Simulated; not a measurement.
How the lattice parameter a of PbI₂ (R-3m, No. 166; start mp-569595) moves with the method

No measured value is used here.

```csv
level (code),value (Å)
LDA,4.467
PBE,4.675
PBEsol,4.541
PBE-D3(BJ),4.555
PBE-D4,4.547
```

Density-functional levels without +SOC have no spin–orbit coupling. LDA, PBE, PBEsol, PBE-D3(BJ), PBE-D4: the relaxation could not lower the start's symmetry, so the cell can be a saddle point above a distorted one. The program's density-functional and Hartree–Fock values are scalar-relativistic unless marked +SOC, with PAW data made under PBE.

A start named mp-… is a Materials Project structure, which can be a computed phase never made.

The program is a first-principles code.
